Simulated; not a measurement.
# MgSe, response to strain

The reference is MgSe in the rock salt structure (space group Fm-3m, No. 225; a = 5.508 Å). Axes: x, y, z lie along the cube axes.

Strains are applied to the cell and any free atomic positions relax; under biaxial strain the out-of-plane vector relaxes too.

Computed with DFT with PBE, PAW potentials and a 420 eV plane-wave cutoff, no spin-orbit coupling.

Notes on the quantities. energy relative to the base: free energy F.

```tsv
case	energy relative to the base	band gap	ratio −ε⊥/ε∥
base	0 meV/atom	1.77 eV	–
biaxial strain −2.50 %, plane normal [111], relaxed out of plane	[?]	[?]	0.56
biaxial strain −1.67 %, plane normal [111], relaxed out of plane	+5.0 meV/atom	1.72 eV	0.56
biaxial strain −1.25 %, plane normal [111], relaxed out of plane	+2.8 meV/atom	1.74 eV	0.56
biaxial strain −0.83 %, plane normal [111], relaxed out of plane	+1.2 meV/atom	1.75 eV	0.56
biaxial strain −0.42 %, plane normal [111], relaxed out of plane	+0.3 meV/atom	1.76 eV	–
biaxial strain +0.42 %, plane normal [111], relaxed out of plane	+0.3 meV/atom	1.72 eV	–
biaxial strain +1.25 %, plane normal [111], relaxed out of plane	+2.6 meV/atom	1.62 eV	0.55
biaxial strain +1.67 %, plane normal [111], relaxed out of plane	+4.6 meV/atom	1.57 eV	0.55
biaxial strain +2.50 %, plane normal [111], relaxed out of plane	+10 meV/atom	1.48 eV	0.55
```

Q: Complete the table.

A: 
- biaxial strain −2.50 %, plane normal [111], relaxed out of plane, energy relative to the base: +11 meV/atom
- biaxial strain −2.50 %, plane normal [111], relaxed out of plane, band gap: 1.68 eV

Whether these cells are dynamically stable was not tested.
